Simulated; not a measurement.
System: L1₂ (Cu3Au-type) Pt3Co. Method: PBEsol (plane waves, PAW).

Numerical settings: plane-wave cutoff 520 eV, 14×14×14 k mesh, Fermi–Dirac smearing 0.05 eV, spin-polarised with parallel moments, scalar-relativistic PAW data made under PBE.

Cell (measured lattice):

```xyz
4
Lattice="-3.8310 0.0000 0.0000 0.0000 -3.8310 0.0000 0.0000 0.0000 -3.8310" Properties=species:S:1:pos:R:3 pbc="T T T"
Co     0.0000     0.0000     0.0000
Pt     0.0000    -1.9155    -1.9155
Pt    -1.9155     0.0000    -1.9155
Pt    -1.9155    -1.9155     0.0000
```
Starting moments (μB, in the order of the record's atoms Co Pt Pt Pt): 2.0 0.0 0.0 0.0.

**Question.** Estimate the magnetic moment (largest site, within a sphere) that the calculation returns.

**Answer.** 
- magnetic moment (largest site, within a sphere) = 1.92 μB

The run finds no gap.

Note: cell and atoms aren't relaxed at this level.

Moments are spin moments.

Spin–orbit coupling is not included.

Computed values are for the static lattice.

The program is a first-principles code.
